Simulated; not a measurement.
Take BN in the zinc blende structure (space group F-43m, No. 216) as the base.

```xyz
2
Lattice="0.0000 1.8028 1.8028 1.8028 0.0000 1.8028 1.8028 1.8028 0.0000" Properties=species:S:1:pos:R:3 pbc="T T T"
N      2.7043     2.7043     2.7043
B      0.0000     0.0000     0.0000
```

Cartesian axes are those of the cell as printed.

The values are results of PBEsol, without spin-orbit coupling, not measurements.

Before the change:

The valley order is X along ⟨100⟩ 4.30 eV.

It is then changed as follows: the cell is stretched by 3.43 % along x with no lateral relaxation; the atoms relax in the strained cell.

**Question.** Predict the new valley order.

**Answer.** The valley order (the lowest conduction-band minima on the path, energy above the VBM, named in the base's zone) goes from X along ⟨100⟩ 4.30 eV to X along [001] 3.96 eV; X along [100] 4.53 eV.

The levels and masses belong to the bands next to the band gap. No phonon test of stability was made.
